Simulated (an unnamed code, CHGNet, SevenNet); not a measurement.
ZnS (R3m, No. 160, wurtzite-type 15R polytype, 10 atoms in the primitive cell; a and c are those of the hexagonal cell of 30 atoms; start COD 9013410; the formula has other measured phases): properties by level of theory

```json
[
 {"level (code)": "CHGNet-r²SCAN", "lattice constant a (Å)": "3.807", "c axis length (Å)": "46.787"},
 {"level (code)": "SevenNet-0", "lattice constant a (Å)": "3.851", "c axis length (Å)": "47.321"},
 {"level (code)": "PBE (unnamed code)", "lattice constant a (Å)": "3.846", "c axis length (Å)": "47.260"},
 {"level (code)": "r²SCAN (unnamed code)", "lattice constant a (Å)": "3.808", "c axis length (Å)": "46.817"},
 {"level (code)": "r²SCAN+rVV10 (unnamed code)", "lattice constant a (Å)": "3.792", "c axis length (Å)": "46.656"},
 {"level (code)": "HSE06 (unnamed code)", "lattice constant a (Å)": "…", "c axis length (Å)": "47.058"}
]
```

Q: Fill in the missing entries.

A: 
- HSE06 (unnamed code), lattice constant a (Å): 3.834

Caveats: the relaxation could not lower the start's symmetry, so the cell can be a saddle point above a distorted one (CHGNet-r²SCAN, SevenNet-0, PBE, HSE06). The unnamed code's density-functional and Hartree–Fock values are scalar-relativistic unless marked +SOC, with PAW data made under PBE.
